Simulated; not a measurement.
Results of LDA (plane waves, PAW) for MgSe (F-43m, No. 216, 2 atoms in the cell; start mp-13031; a measured phase of this formula has another space group).

Numerical settings: plane-wave cutoff 520 eV, 10×10×10 k mesh, Fermi–Dirac smearing 0.01 eV, scalar-relativistic PAW data made under PBE.

Cell (relaxed at this level):

```cif
data_Mg4Se4
_chemical_formula_sum 'Mg4 Se4'
_space_group_name_H-M_alt 'F-43m'
_space_group_IT_number 216
_space_group_name_Hall 'F -4 2 3'
_cell_length_a 5.87130
_cell_length_b 5.87130
_cell_length_c 5.87130
_cell_angle_alpha 90.000
_cell_angle_beta 90.000
_cell_angle_gamma 90.000
loop_
_atom_site_label
_atom_site_type_symbol
_atom_site_symmetry_multiplicity
_atom_site_Wyckoff_symbol
_atom_site_fract_x
_atom_site_fract_y
_atom_site_fract_z
_atom_site_occupancy
Mg1 Mg 4 a 0.00000 0.00000 0.00000 1
Se1 Se 4 c 0.25000 0.25000 0.25000 1
```
(The calculation used a cell of 2 atoms; values per cell refer to that cell.)

Problem. Estimate the band gap that the calculation returns.

Solution. 
* **band gap**: 2.55 eV (direct)

Spin–orbit coupling is not included.

Computed values are for the static lattice.

A start named mp-… is a Materials Project structure, which need not be a measured phase.

The program is a first-principles code.
